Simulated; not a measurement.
A self-consistent single point of a (111) slab of Rh (cut from a parent of space group no. 225; 5 atoms in the cell) with the unnamed code.

Method of the run: PBE (plane waves, PAW; the unnamed code).

```
CELL_PARAMETERS angstrom
      2.70044     0.00000     0.00000
      1.35022     2.33865     0.00000
      0.00000     0.00000    22.81960
ATOMIC_POSITIONS crystal
  Rh 0.33333 0.33333 0.30675
  Rh 0.66667 0.66667 0.40338
  Rh 0.00000 0.00000 0.50000
  Rh 0.33333 0.33333 0.59662
  Rh 0.66667 0.66667 0.69325
```

Reference input (self-consistent single point, DFT, PBE, plane waves, default PAW files): basis.ecutwfc = 420 eV; kpoints.mp_grid.grid = 13 13 1; hamiltonian.xc = pbe; hamiltonian.pseudopotentials = {kind: paw} (the program's default PAW files); scf.occupations.method = fermi_dirac; scf.occupations.width = 0.1 eV. This run's input differs from it in these lines:

Unnamed-code input:
```diff
@@ -13,3 +13,3 @@
 basis:
-  ecutwfc: 420.0 eV
+  ecutwfc: 355.0 eV
 kpoints:
```

The program printed (abridged):

```
SCF iter   1: F=—  HF=-32012.917102 eV  |F-HF|=—  |Δ(HF+E_count)|=         —  Δρ=5.31e-3  dr2=4.76e-2  ethr=1.77e-3  ⟨swp⟩=8.3  Hψ=4768  notcnv=0  defer=2
all-band conjugate gradients solve this SCF's bands
preconditioner: auto → LDOS
SCF iter   2: F=—  HF=-32012.916393 eV  |F-HF|=—  |Δ(HF+E_count)|=   7.08e-4  Δρ=2.62e-3  dr2=5.26e-3  ethr=5.60e-5  ⟨swp⟩=2.3  Hψ=1838  notcnv=0  defer=6
   [... lines left out ...]
SCF iter   4: F=—  HF=-32012.915572 eV  |F-HF|=—  |Δ(HF+E_count)|=   2.09e-4  Δρ=5.53e-4  dr2=6.83e-4  ethr=4.49e-6  ⟨swp⟩=1.1  Hψ=1097  notcnv=0  defer=6
SCF iter   5: F=—  HF=-32012.915540 eV  |F-HF|=—  |Δ(HF+E_count)|=   3.23e-5  Δρ=1.41e-4  dr2=7.19e-5  ethr=8.03e-7  ⟨swp⟩=1.8  Hψ=1322  notcnv=0  defer=6
SCF iter   6: F=—  HF=-32012.915436 eV  |F-HF|=—  |Δ(HF+E_count)|=   1.04e-4  Δρ=2.83e-5  dr2=1.20e-6  ethr=8.46e-8  ⟨swp⟩=2.2  Hψ=1645  notcnv=0  defer=6
SCF iter   7: F=-32012.915438 eV  HF=-32012.915438 eV  |F-HF|=2.40e-7  |Δ(HF+E_count)|=   1.92e-6  Δρ=8.42e-6  dr2=8.76e-8  ethr=1.18e-10  ⟨swp⟩=9.0  Hψ=5855  notcnv=0
SCF 1 converged in 7 iterations: F = -32012.915438 eV  dr2 = 8.76e-8
Free energy (F): -32012.915438 eV
Internal energy: -32012.641525 eV  (E = F + TS)
E sigma→0 (E₀):  -32012.778482 eV
Entropy (-TS):   -0.273913 eV (-54.783 meV/atom)
Fermi energy:    7.977279 eV
--- Forces (eV/Å), atoms counted from 1 ---
  atom   1  Rh    -0.00000000     0.00000000     0.22105090
  atom   2  Rh     0.00000000     0.00000000    -0.24616477
  atom   3  Rh     0.00000000     0.00000000     0.00000000
  atom   4  Rh    -0.00000000    -0.00000000     0.24616477
  atom   5  Rh     0.00000000     0.00000000    -0.22105090
--- Stress (GPa, compression-positive) ---
       -1.814740      -0.000000       0.000000
       -0.000000      -1.814740       0.000000
        0.000000       0.000000      -0.957228
  P = ⅓ Tr σ = -1.5289 GPa (-15.289 kbar)
  The stress holds the Pulay correction. Without it, at fixed plane waves, as pw.x and ABINIT print it: P = -2.1216 GPa
```

The run converged in 7 iterations. Against the reference run the free energy rises by 7.8 meV/atom and the largest force stays at 0.246 eV/Å.

The starting cell has typed, rounded lattice constants, without a prior relaxation at this level. The slab is cut from that crystal, and its faces are unrelaxed. Its lattice was rescaled by up to half a per cent. Spin polarisation is off. The cutoff lies below the one recommended for these files.
